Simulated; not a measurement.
Base system: MgO in the rock salt structure (space group Fm-3m, No. 225).

```yaml
crystal:
  lattice:
    - [0.00000, 2.10706, 2.10706]
    - [2.10706, 0.00000, 2.10706]
    - [2.10706, 2.10706, 0.00000]
  atoms:
    - { symbol: Mg, position: [0.00000, 0.00000, 0.00000] }
    - { symbol: O, position: [0.50000, 0.50000, 0.50000] }
```

Computed with plane-wave PAW DFT at the PBEsol level (unnamed code 420 eV), scalar-relativistic without spin-orbit coupling.

Before the change:

| Property | Value |
|---|---|
| Density | 3.58 g/cm³ |
| Band gap | 4.62 eV |

Now apply this change: a hydrostatic pressure of 0.3 GPa.

### Question
Estimate the effect on the density and band gap.

### Answer
The density rises very slightly, from 3.577 to 3.584 g/cm³; the band gap increases by 0.02 eV, from 4.62 eV to 4.64 eV.

Load acts through the strain it causes; cell and atoms are relaxed under it. Stability against distortions was not tested. The base started in P3_121 and relaxed to Fm-3m at this level.
